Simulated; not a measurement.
**A series of runs on BaHfO3 (Pm-3m, 5 atoms in the cell)**

```xyz
5
Lattice="4.1700 0.0000 0.0000 0.0000 4.1700 0.0000 0.0000 0.0000 4.1700" Properties=species:S:1:pos:R:3 pbc="T T T"
Ba     0.0000     0.0000     0.0000
Hf     2.0850     2.0850     2.0850
O      2.0850     0.0000     2.0850
O      0.0000     2.0850     2.0850
O      2.0850     2.0850     0.0000
```

Base run A: PBE, self-consistent single point.

Its settings: kpoints.mp_grid.grid = 4 4 4; hamiltonian.xc = pbe; hamiltonian.pseudopotentials = {kind: paw} (the program's default PAW files); scf.occupations.method = gaussian; scf.occupations.width = 0.0007 Ry.

The starting cell has typed, rounded lattice constants, without a prior relaxation at this level. Spin-orbit coupling is off. In the base run, with a pressure of about 4 GPa the cell is away from its equilibrium volume at this level. The program's pressure includes its estimate of the finite-basis (Pulay) stress.

Run A gave: pressure (GPa) 4.28; gap on the mesh (eV) 3.670.

Runs:
- B: hamiltonian.xc: pbe → lda [LDA (PW92)]
- C: hamiltonian.xc: pbe → pbesol [PBEsol]
- D: hamiltonian.xc: pbe → rpbe [RPBE]
- E: hamiltonian.xc: pbe → revpbe [revPBE]
- F: hamiltonian.xc: pbe → blyp [BLYP]
- G: hamiltonian.xc: pbe → r2scan [r2SCAN]
- H: hamiltonian.xc: pbe → hse06 [HSE06]
- I: hamiltonian.xc: pbe → pbe0 [PBE0]

What does run C change against A?

The pressure goes from 4.28 to -1.47 GPa and the gap on the mesh goes from 3.670 to 3.561 eV.

What does run E change against A?

The pressure goes from 4.28 to 7.12 GPa and the gap on the mesh goes from 3.670 to 3.721 eV.

What does run F change against A?

The pressure goes from 4.28 to 9.13 GPa and the gap on the mesh goes from 3.670 to 3.751 eV.

```
run  pressure (GPa)  gap on the mesh (eV)
---  --------------  --------------------
A              4.28                 3.670
B             -5.95                 3.501
C             -1.47                 3.561
D              8.18                 3.741
E              7.12                 3.721
F              9.13                 3.751
G              0.91                 4.201
H              0.61                 5.188
I              0.62                 5.942
```

Keys are those of the program.
